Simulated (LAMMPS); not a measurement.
Symmetric tilt boundaries about [1-10] in Mo (bcc) at 0 K, each the lowest of many starting structures.

All values are model results, not measurements: machine-learned potential (static), pair style snap, file Mo_Zuo_JPCA2020.quadratic.snap (LAMMPS).

```tsv
rotation (°)	energy	Σ	excess volume	plane
38.9	2.00 J/m²	9	0.33 Å	(114)
70.5	0.610 J/m²	3	0.07 Å	(112)
130	1.90 J/m²	11	0.26 Å	(332)
```
